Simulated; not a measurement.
rock-salt YP (0 0 1) on zinc-blende InSb (0 0 1) (film strained to the substrate, started from cuts of the bulks and a machine-learned relaxation; slabs In16Sb16 and P20Y20, both 1:1 as in the bulks)

A periodic stack without vacuum, rock-salt YP (0 0 1) on zinc-blende InSb (0 0 1) (film strained to the substrate, started from cuts of the bulks and a machine-learned relaxation; slabs In16Sb16 and P20Y20, both 1:1 as in the bulks): substrate slab In16Sb16, film P20Y20, surface cells [[2, 0], [2, 2]] and [[-3, -1], [-1, -2]], film strained by +4.7 and +4.7 %, outermost planes Sb/In and PY/PY as cut, which need not be the usual terminations.

The start was prepared with a machine-learned potential, and the result is one local minimum, with the in-plane cell held and forces under 0.04 eV/Å; the film can end far from its bulk form.

Level of theory: PBE (plane waves to 420 eV, PAW). Spin–orbit coupling is left out; the runs are not spin-polarised. Its k-point mesh 3×3×1, Fermi–Dirac width 0.05 eV.

- interface area = 88.1 Å²
- period = 24.14 Å
- heights between the nearest atoms of the two slabs at the two interfaces = 2.49 and 2.23 Å
- Sb–Y contacts across the interfaces within 1.22 times the sum of covalent radii = 12, mean 3.53 Å
- In–Y contacts across the interfaces within 1.22 times the sum of covalent radii = 9, mean 3.67 Å
- In–P contacts across the interfaces within 1.22 times the sum of covalent radii = 4, mean 2.73 Å
- P–Sb contacts across the interfaces within 1.22 times the sum of covalent radii = 4, mean 2.60 Å

```xyz
72
Lattice="9.3869 0.0016 0.0283 -0.0008 9.3849 -0.1980 -2.2792 2.9994 24.0754" Properties=species:S:1:pos:R:3 pbc="T T T"
In    -0.3839     9.3778     5.8092
In     4.4267     9.4115     5.9042
In    -0.2508     4.5526     5.9471
In     4.5219     4.5771     6.0566
In     6.7471     2.1451     2.4704
In     2.1995     2.5446     2.6153
In     6.9204     6.6712     2.6465
In     2.3047     6.9700     2.7410
In     2.0995     9.3957    11.8079
In     6.4164     9.0395    11.9586
In     0.5125     5.0947    12.0206
In     3.4044     4.4848    12.0907
In     6.8809     2.3206     9.6114
In     1.9969     2.3190     9.3600
In     6.6822     6.9863     9.2376
In     1.9992     7.0577     9.0364
Sb    -0.2813     2.2637     4.1508
Sb     4.5088     2.2791     4.3256
Sb    -0.1529     6.9309     4.3292
Sb     4.6199     6.9288     4.4046
Sb     2.1610     9.3983     1.0076
Sb     7.6800     8.9202     1.0457
Sb     0.9637     4.9311     1.1489
Sb     5.3323     4.4889     1.3225
Sb    -0.1327     2.3079    11.3613
Sb     4.3803     1.9898    11.1405
Sb    -0.2949     7.5484    10.8548
Sb     4.2003     7.0718    10.9887
Sb     2.0045     9.4117     7.4152
Sb     6.7409     9.4068     7.6228
Sb     2.1036     4.5842     7.5903
Sb     6.8493     4.5466     7.7394
P      6.6976     5.0562    17.4048
P      2.9518     6.9347    17.3280
P      4.8014    10.6916    17.2665
P      1.0634     3.1454    17.4196
P     -0.7955     8.7806    17.2825
P      5.7980     7.8020    14.5168
P      2.0206     9.6678    14.4754
P      3.9333     4.0982    14.6570
P      0.1080     5.8775    14.5675
P      7.5933     2.1740    14.6430
P      6.6806     5.1843    22.9757
P      2.9484     7.0341    22.8756
P      4.7383    10.7522    22.8704
P      1.1878     3.2769    23.0523
P     -0.7756     8.9268    22.8823
P      5.7587     7.9414    20.1437
P      1.9987     9.7930    20.0973
P      3.8640     4.1758    20.2105
P      0.1388     6.0254    20.1607
P     -1.7604    11.6606    19.9904
Y      5.7812     7.8824    17.3416
Y      2.0103     9.7384    17.2938
Y      3.8654     4.1195    17.4295
Y      0.1353     5.9565    17.3643
Y      7.6329     2.2183    17.4495
Y      6.7177     4.9713    14.7254
Y      3.0227     6.8738    14.5978
Y      4.8567    10.7078    14.5360
Y      0.9789     3.0668    14.6759
Y     -0.8252     8.7330    14.5561
Y      5.7845     7.9023    22.8992
Y      1.9897     9.8501    22.7968
Y      3.9569     4.3151    22.9246
Y      0.0592     5.9977    22.8874
Y     -1.8979    11.7739    22.7183
Y      6.6921     5.1079    20.1763
Y      2.9650     6.9959    20.0953
Y      4.8352    10.7709    20.0432
Y      1.0201     3.2046    20.2093
Y     -0.8401     8.8157    20.0726
```
